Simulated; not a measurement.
```
CELL_PARAMETERS angstrom
     -3.66479    -0.00081    -4.97188
      3.66479    -0.00082    -4.97189
      3.66480    -6.48360     0.00484
ATOMIC_POSITIONS crystal
  Lu 0.93068 0.60494 0.32574
  Lu 0.43068 0.10494 0.32574
  Lu 0.94073 0.59398 0.84675
  Lu 0.44073 0.09398 0.84675
  Al 0.83470 0.17438 0.16033
  Al 0.33470 0.67438 0.16033
  Lu 0.85057 0.18492 0.66565
  Lu 0.35057 0.68492 0.66565
  N  0.69301 0.38640 0.30662
  N  0.19301 0.88640 0.30662
  N  0.71875 0.35780 0.86095
  N  0.21875 0.85780 0.86095
  N  0.14960 0.48078 0.16882
  N  0.64960 0.98078 0.16882
  N  0.12196 0.45681 0.66515
  N  0.62196 0.95681 0.66515
```

Values marked by level come from PBE (plane waves to 420 eV, PAW); HSE06 (plane waves to 420 eV, PAW). Geometries and values that name no level are of the first. Scalar-relativistic, without spin–orbit coupling; PBE gaps are too small against experiment. Its k-point mesh 5×5×4, Fermi–Dirac width 0.01 eV. HSE06 ran on meshes of its own (3×3×3); its edges and gaps are taken over the mesh and over extra points off it, mostly where PBE has its edges.

Question: Give the composition and order of this alloy cell, and its volume, bond lengths and gap.

Answer: A 16-atom cell of (Al,Lu)N started in the wurtzite structure, site fractions Al 0.250, Lu 0.750, short-range order -0.11 in the first shell of the mixed sites (0 is random, a negative value favours unlike neighbours), space group Pm at the end.
The volume per atom is 14.77 Å³ and the Lu–N bonds comes out as 2.318 Å on average, from 2.141 to 2.707 (30). The Al–N bonds comes out as 2.010 Å on average, from 1.884 to 2.093 (8) and the check of the structure type is not passed: over a tenth of the atoms count other neighbours than the ideal type within 1.2 times their shortest bond (scaled by covalent radii), so no mixing enthalpy is given. The PBE gap over the mesh and listed points off it is 1.78 eV and the HSE06 gap (3×3×3 mesh) is 2.84 eV.
